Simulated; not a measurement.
A computed series for Pt: response to strain

The parent structure is Pt in the fcc (Cu type) structure (space group Fm-3m, No. 225; a = 3.972 Å; relaxed with 0.1 eV smearing). Axes: x, y, z lie along the cube axes.

Strains are applied to the cell and any free atomic positions relax; under biaxial strain the out-of-plane vector relaxes too.

Level of theory: PBE, scalar-relativistic without spin-orbit coupling, earlier PAW set.

```json
[
 {"biaxial strain, plane normal [001], relaxed out of plane (%)": "-2.51", "out-of-plane strain (%)": "3.53"},
 {"biaxial strain, plane normal [001], relaxed out of plane (%)": "-2.05", "out-of-plane strain (%)": "2.87"},
 {"biaxial strain, plane normal [001], relaxed out of plane (%)": "-1.74", "out-of-plane strain (%)": "?"},
 {"biaxial strain, plane normal [001], relaxed out of plane (%)": "-1.46", "out-of-plane strain (%)": "2.05"},
 {"biaxial strain, plane normal [001], relaxed out of plane (%)": "0", "out-of-plane strain (%)": "0.00"}
]
```

### Question
Fit ε⊥ = −νε + γε² (strains in %) to the rows shown and predict the withheld row.

### Answer
Least squares on the printed values gives ν = 1.40 (the biaxial Poisson response) and γ = 0.004 (largest residual 0.01 %); this predicts 2.44 %, and the run gives 2.44 %, in agreement.

Whether these cells are dynamically stable was not tested. All final runs are without spin polarisation.
